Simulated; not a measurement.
Convergence study of the plane-wave cutoff for Sn (Imma, 2 atoms in the cell)

```yaml
crystal:
  lattice:
    - [-2.92374, 2.92374, 1.59477]
    - [2.92374, -2.92374, 1.59477]
    - [2.92374, 2.92374, -1.59477]
  atoms:
    - { symbol: Sn, position: [0.26568, 0.76568, 0.50000] }
    - { symbol: Sn, position: [0.00000, 0.00000, 0.00000] }
```

Method: PBE (plane waves, PAW).

Base settings: basis.ecutwfc = 420 eV; kpoints.mp_grid.grid = 8 8 8; hamiltonian.xc = pbe; hamiltonian.pseudopotentials = {kind: paw} (the program's default PAW files); scf.occupations.method = gaussian; scf.occupations.width = 0.1 eV.

The second cell is the first with its lattice scaled by 0.98.

The mesh stays at the base's, so the ladder's end is converged at best in this setting alone.

The first pressure column holds the program's estimate of the finite-basis (Pulay) stress, which hides part of the cutoff error; the other is without it.

Only quantities that move along the ladder and can be compared are tabulated.

The count of work is k-points × plane waves × bands × iterations; it is no time. 

The starting cell has typed, rounded lattice constants, without a prior relaxation at this level. Its lattice was rescaled by up to half a per cent. One atom was moved a little off its site on purpose.

Steps (basis.ecutwfc): 145 eV; 170 eV; 190 eV; 210 eV; 230 eV; 250 eV; 295 eV; 335 eV; 380 eV; 420 eV; 460 eV; 505 eV; 565 eV; 630 eV; 735 eV; 840 eV; 1010 eV.

Q: What is the coarsest basis.ecutwfc that holds the free energy within 5 meV/atom of the last step, with all finer ones?

A: 380 eV, at 0.22 of the last step's count of work; the step before is off by 5.6 meV/atom.

Q: What is the coarsest basis.ecutwfc that holds the energy of the compressed cell less the first within 0.5 meV/atom of the last step, with all finer ones?

A: 335 eV, at 0.19 of the last step's count of work; the step before is off by 1.8 meV/atom.

Q: What is the coarsest basis.ecutwfc that holds the pressure within 1 GPa of the last step, with all finer ones?

A: 250 eV, at 0.13 of the last step's count of work; the step before is off by 1.4 GPa.

```tsv
basis.ecutwfc	free energy less the last step's (meV/atom)	energy of the compressed cell less the first (meV/atom)	pressure (GPa)	pressure without the Pulay estimate (GPa)	largest difference of a force vector from the last step's (eV/Å)	count of work / last
145 eV	48961.01	-134.68	1.10	-1085.05	0.186	0.064
170 eV	17845.56	140.11	0.11	-485.91	0.144	0.077
190 eV	7871.41	83.96	3.09	-243.83	0.060	0.091
210 eV	3331.92	57.32	3.46	-116.38	0.079	0.11
230 eV	1360.48	54.61	3.58	-52.95	0.001	0.11
250 eV	522.92	49.55	3.07	-22.14	0.001	0.13
295 eV	48.91	42.45	2.29	-0.91	0.001	0.15
335 eV	5.64	40.97	2.21	1.88	0.000	0.19
380 eV	1.94	40.82	2.20	2.16	0.000	0.22
420 eV	1.02	40.73	2.19	2.15	0.000	0.28
460 eV	0.42	40.69	2.18	2.17	0.000	0.31
505 eV	0.19	40.67	2.18	2.18	0.000	0.35
565 eV	0.12	40.67	2.18	2.18	0.000	0.56
630 eV	0.07	40.66	2.18	2.18	0.000	0.56
735 eV	0.04	40.66	2.18	2.18	0.000	0.81
840 eV	0.02	40.66	2.18	2.18	0.000	0.89
1010 eV	0.00	40.66	2.18	2.18	0.000	1.0
```

The energy difference between the two cells stays within 1 meV/atom of the last step's from 335 eV on, the total only from 460 eV on: much of the error is common to both cells and cancels.

At the lowest cutoff the pressure without the Pulay estimate lies 1090 GPa under the last step's, the usual sign of Pulay stress in an incomplete plane-wave basis.

Keys are those of the program.
